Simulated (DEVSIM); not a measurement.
Device: TiN/La2O3/SiO2/p-Si capacitor, at 300 K.

| layer (left to right) | material | thickness (nm) | Na (cm⁻³) |
|---|---|---|---|
| 1 | La2O3 | 25.0 | - |
| 2 | SiO2 | 1.00 | - |
| 3 | Si | 1200 | 2.3e17 |

Metal gate on the left, work function 4.7 eV. Fixed charge at the semiconductor interface -2.8e10 cm⁻² (in units of +e); no interface traps.

Constants are typed, rounded textbook-type inputs, not results; the design itself was drawn at random and stands for no fabricated device. Values at 300 K.

```
parameter      La2O3  SiO2       Si
-------------  -----  ----  -------
gap (eV)         5.8     9    1.124
affinity (eV)    1.8   0.9     4.05
permittivity      27   3.9     11.7
Nc (cm⁻³)          -     -  2.86e19
Nv (cm⁻³)          -     -   3.1e19
```

Model (solved in DEVSIM): 1D Poisson equation in equilibrium, Boltzmann statistics, complete ionisation; no quantum confinement or tunnelling. Metal contacts follow the ideal Schottky-Mott rule: no Fermi-level pinning, no interface dipoles.

The substrate doping was swept, all else fixed.

| substrate doping (cm^-3) | minimum of the low-frequency capacitance (μF/cm²) | flat-band voltage (V) | threshold voltage (band bending 2φF) (V) |
|---|---|---|---|
| 1.2e16 | 0.0398 | -0.26 | 0.53 |
| 2.3e16 | 0.0537 | -0.28 | 0.57 |
| 4.6e16 | 0.0705 | -0.30 | 0.64 |
| 1.2e17 | 0.105 | -0.32 | 0.76 |
| 2.3e17 | … | -0.34 | … |
| 4.6e17 | 0.173 | -0.36 | 1.05 |

Problem. What belongs in the gaps?

Solution. 
- 2.3e17, minimum of the low-frequency capacitance (μF/cm²): 0.135
- 2.3e17, threshold voltage (band bending 2φF) (V): 0.88
